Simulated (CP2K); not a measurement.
## How a calculation on Te4MoW3S4 (P3m1, 12 atoms in the cell) responds to its settings

```yaml
crystal:
  lattice:
    - [3.36175, 0.00000, 0.00000]
    - [-1.68087, 2.91136, 0.00000]
    - [0.00000, 0.00000, 38.32633]
  atoms:
    - { symbol: Te, position: [0.00000, 0.00000, 0.33143] }
    - { symbol: Te, position: [0.00000, 0.00000, 0.70718] }
    - { symbol: Te, position: [0.00000, 0.00000, 0.23219] }
    - { symbol: Te, position: [0.00000, 0.00000, 0.60789] }
    - { symbol: Mo, position: [0.00000, 0.00000, 0.46967] }
    - { symbol: W, position: [0.00000, 0.00000, 0.09389] }
    - { symbol: W, position: [0.33333, 0.66667, 0.28179] }
    - { symbol: W, position: [0.33333, 0.66667, 0.65756] }
    - { symbol: S, position: [0.33333, 0.66667, 0.05430] }
    - { symbol: S, position: [0.33333, 0.66667, 0.43034] }
    - { symbol: S, position: [0.33333, 0.66667, 0.13350] }
    - { symbol: S, position: [0.33333, 0.66667, 0.50901] }
```

Base run A: CP2K 2026.2 with PBEsol, GPW, DZVP-MOLOPT-SR-GTH basis, GTH-PBE potentials (GTH_POTENTIALS), self-consistent single point.

Its settings: CUTOFF = 500 Ry; REL_CUTOFF = 60 Ry; SMEAR/METHOD = GAUSSIAN; SIGMA = 0.05 eV; KPOINTS/SCHEME = MONKHORST-PACK 12 12 1; GAMMA_CENTERED = T; XC_FUNCTIONAL = PBE:PBESOL; Te/BASIS_SET = DZVP-MOLOPT-SR-GTH-q6; Te/POTENTIAL = GTH-PBE-q6; Mo/BASIS_SET = DZVP-MOLOPT-SR-GTH-q14; Mo/POTENTIAL = GTH-PBE-q14; W/BASIS_SET = DZVP-MOLOPT-SR-GTH-q14; W/POTENTIAL = GTH-PBE-q14; S/BASIS_SET = DZVP-MOLOPT-SR-GTH-q6; S/POTENTIAL = GTH-PBE-q6; METHOD = GPW; EPS_DEFAULT = 1e-10; NGRIDS = 5; SCF_GUESS = ATOMIC; EPS_SCF = 1e-06.

The starting cell comes from a database of computed structures (which also holds hypothetical and non-ambient phases and stackings), without a prior relaxation at this level. The cell holds a slab of four layers with a wide vacuum gap along the third axis, so the pressure is an average over slab and vacuum, not that of a bulk crystal. Spin polarisation is off. Values carry the incompleteness of an atom-centred basis. The potentials were made for another functional than the one used.

A dash stands where there is no value to compare (another energy zero or no entropy term, no result, no spin, no clean gap, or a mesh too coarse for one). Absolute energies have different zeros for different potentials, functionals, Hubbard and dispersion terms and are not compared across them.

Run A gave: pressure (GPa) -1.45; largest force (eV/Å) 0.313.

Runs:
- B: PAIR_POTENTIAL/TYPE: default → DFTD3; REFERENCE_FUNCTIONAL: default → PBEsol; R_CUTOFF: default → 15 angstrom [PBEsol-D3(0)]
- C: PAIR_POTENTIAL/TYPE: default → DFTD3(BJ); REFERENCE_FUNCTIONAL: default → PBEsol; R_CUTOFF: default → 15 angstrom [PBEsol-D3(BJ)]
- D: PAIR_POTENTIAL/TYPE: default → DFTD3(BJ); REFERENCE_FUNCTIONAL: default → PBEsol; R_CUTOFF: default → 15 angstrom; CALCULATE_C9_TERM: default → T [PBEsol-D3(BJ)+ATM]

What does run B change against A?

The pressure goes from -1.45 to -2.54 GPa and the largest force goes from 0.313 to 0.339 eV/Å.

What does run D change against A?

The pressure goes from -1.45 to -3.18 GPa and the largest force goes from 0.313 to 0.370 eV/Å.

| run | pressure (GPa) | largest force (eV/Å) | dispersion energy (eV/atom) |
|---|---|---|---|
| A | -1.45 | 0.313 | – |
| B | -2.54 | 0.339 | -0.207 |
| C | -3.34 | 0.374 | -0.379 |
| D | -3.18 | 0.370 | -0.363 |

Left out of this page: 1 run of the series held back from this collection.
